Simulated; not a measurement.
**MgB2: Mg → Al**

Start from MgB$_{2}$ (space group P6/mmm, No. 191; a = 3.0743 Å, c = 3.5275 Å).

Modification: every Mg is replaced by Al, then cell and atoms are relaxed.

The values are results of DFT with PBE, PAW potentials and a 420 eV plane-wave cutoff, no SOC, not measurements. Γ-centred 18×18×14 mesh, Fermi–Dirac width 0.05 eV, for the changed cell.

```yaml
volume_per_atom: 8.59 Å³ (base 9.62 Å³)
density: 3.13 g/cm³ (base 2.64 g/cm³)
lattice_parameter_a: 3.008 Å (base 3.074 Å)
c/a ratio: 1.094 (base 1.147)
space_group: P6/mmm (No. 191) (base P6/mmm (No. 191))
band_gap: zero (base zero)
```

Stability against distortions was not tested. All final runs are without spin polarisation. An odd electron count without spin: AlB2.
